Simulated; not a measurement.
## O2 on the 1x1 (110) surface of bcc W, one in a 2x2 cell, started at the site 'bridge W-W (span 3.2 Å)'

Level of theory: PBE with D3(BJ) dispersion (plane waves to 420 eV, PAW).

Set-up: 18 atoms, 6.6 Å thick at the start under the adsorbate (thin: gaps and levels are the slab's own); mesh 6x6x1; 0.1 eV smearing; dipole correction on; 8 atoms held, the rest relaxed; a local relaxation from a tilted O2, so lower structures may exist; spin-polarised from one start with parallel moments (other orders not tried), no spin-orbit, no U. The starting moment vanished. At the end the two O atoms are 3.16 Å apart, one in a threefold site (bonded to 3 W) and the other on top of a fourth W, which is lifted out of the surface. In D3-corrected PBE it is, or lies within 0.03 eV of, the lowest of the starts that converged. It is still likely only a local minimum, since O atoms on W(110) are known to prefer threefold sites.

| Item | Value |
|---|---|
| energy of the end state, in which the adsorbate came apart, against O2(g) | -7.49 eV |
| work function of the top face | 6.08 eV |
| change of the work function | 1.27 eV |
| change of the step from the bottom to the top vacuum level, against the clean slab | 1.30 eV |
| energy released by relaxation | 7.26 eV |
| height of the threefold O atom over the mean of the top-layer W atoms | 1.09 Å |
| magnetic moment of the cell | 0.00 μB |
| largest move of a host atom | 0.30 Å |
| note | in the relaxation the O atom that ends in the threefold site moved 0.6 Å sideways from its starting site; the other O moved 2.3 Å in all |
| cost | very roughly 2.7 core-hours |

A negative adsorption energy means that the adsorbate is more stable on the surface than in its reference.
